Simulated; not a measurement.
The parent structure is Pb in the fcc (Cu type) structure (space group Fm-3m, No. 225; a = 5.0341 Å).

(Cell as relaxed with PBE.)

Levels (PAW, earlier PAW set): PBE (420 eV, spin-orbit coupling left out); r2SCAN (500 eV, scalar-relativistic without spin-orbit coupling).

Each level relaxes its own structure.

| base | PBE | r2SCAN |
|---|---|---|
| volume per atom | 31.89 Å³ | 31.09 Å³ |
| lattice parameter a | 5.034 Å | 4.991 Å |
| band gap | zero | zero |

The change: a hydrostatic pressure of 60 GPa.

```
quantity              PBE    r2SCAN
---------------  --------  --------
volume per atom  19.91 Å³  19.83 Å³
band gap             zero      zero
```

PBE's volume per atom lies 0.08 Å³ above r2SCAN's (0.4 %); the two agree on the band gap. Neither level is exact; r2SCAN is the comparison here, not a measurement.

Load acts through the strain it causes; cell and atoms are relaxed under it. Stability against distortions was not tested. Measured, Pb leaves this structure (for hcp) near 14 GPa (room temperature; as listed in arXiv:1906.07825).
